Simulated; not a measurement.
## TiSi2, response to strain

Take TiSi2 (space group Cmcm, No. 63; a = 3.515 Å, b = 13.348 Å, c = 3.557 Å) as the base. Axes: x, y, z lie along a, b, c of the conventional cell.

Strains are applied to the cell and any free atomic positions relax; under biaxial strain the out-of-plane vector relaxes too.

Levels (PAW): PBEsol (420 eV, spin-orbit coupling left out); r2SCAN (500 eV, no spin-orbit coupling).

Pressures by level, all at the geometries relaxed with PBEsol:

| case | PBEsol | r2SCAN |
|---|---|---|
| base | 0.0 GPa | 2.1 GPa |
| biaxial strain +1.06 %, plane normal [001], relaxed out of plane | -1.8 GPa | 0.2 GPa |
| uniaxial strain ε_xx = +4.78 % | -6.4 GPa | -4.6 GPa |
| tensor shear ε_yz = −0.83 % | 0.1 GPa | 2.1 GPa |

Single points use the geometry relaxed with PBEsol. Their cutoffs differ, which shifts pressures a little. Without a gap, meshes like the base's 14×14×13 leave anisotropic stresses uncertain by several tenths of a GPa, and small strain energies with them. Stability against distortions was not tested. All final runs are without spin polarisation.
